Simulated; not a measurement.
GeF4: pressure series

Base system: GeF₄ (space group I-43m, No. 217).

```cif
data_F8Ge2
_chemical_formula_sum 'Ge2 F8'
_space_group_name_H-M_alt 'I-43m'
_space_group_IT_number 217
_space_group_name_Hall 'I -4 2 3'
_cell_length_a 5.62875
_cell_length_b 5.62875
_cell_length_c 5.62875
_cell_angle_alpha 90.000
_cell_angle_beta 90.000
_cell_angle_gamma 90.000
loop_
_atom_site_label
_atom_site_type_symbol
_atom_site_symmetry_multiplicity
_atom_site_Wyckoff_symbol
_atom_site_fract_x
_atom_site_fract_y
_atom_site_fract_z
_atom_site_occupancy
Ge1 Ge 2 a 0.00000 0.00000 0.00000 1
F1 F 8 c 0.17440 0.17440 0.17440 1
```
(The calculation used a cell of 5 atoms; values per cell refer to that cell.)

Cell and atoms are relaxed at each pressure.

All numbers come from PBEsol (PAW; 420 eV plane waves; scalar-relativistic without spin-orbit coupling), earlier PAW set.

| variant | volume per atom | smallest direct gap | electron mass |
|---|---|---|---|
| base | 17.83 Å³ | 6.06 eV | 0.82 mₑ (at Γ) |
| pressure 0.3 GPa | 16.79 Å³ | 5.95 eV | 0.79 mₑ (at Γ) |
| pressure 0.7 GPa | 15.89 Å³ | 5.85 eV | 0.78 mₑ (at Γ) |
| pressure 1.5 GPa | 14.83 Å³ | 5.71 eV | 0.73 mₑ (at Γ) |
| pressure 3 GPa | 13.70 Å³ | 5.53 eV | 0.69 mₑ (at Γ) |
| pressure 5 GPa | 12.81 Å³ | 5.34 eV | 0.66 mₑ (at Γ) |
| pressure 7.5 GPa | 12.07 Å³ | 5.17 eV | 0.64 mₑ (at Γ) |
| pressure 10 GPa | 11.55 Å³ | 5.04 eV | 0.63 mₑ (at Γ) |

Load acts through the strain it causes; cell and atoms are relaxed under it. Effective masses come from finite differences of ±0.01 Å⁻¹. Whether these cells are dynamically stable was not tested. Competing high-pressure phases were not computed.
